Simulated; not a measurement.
## Band gap of GeS (Cmcm, No. 63, 4 atoms in the cell; start mp-12910; a measured phase of this formula has another space group) at several levels of theory

No measured value is used here.

```
level (code)              value (eV)
-------------------  ---------------
LDA         0.22 (indirect)
PBEsol+SOC  0.20 (indirect)
HSE06+SOC        (withheld)
PBE0        1.21 (indirect)
```

Question: Complete the blanks.

Answer: 
- HSE06+SOC, value (eV): 0.62 (indirect)

Computed values are for a static lattice. Levels without +SOC have no spin–orbit coupling; where heavier elements are present it shifts gaps, mostly down, and can invert bands.  Values are at the PBE-D3(BJ) cell. Cutoffs and k meshes differ between the levels. The program's density-functional and Hartree–Fock values are scalar-relativistic unless marked +SOC, with PAW data made under PBE.

A start named mp-… is a Materials Project structure, which need not be a measured phase.
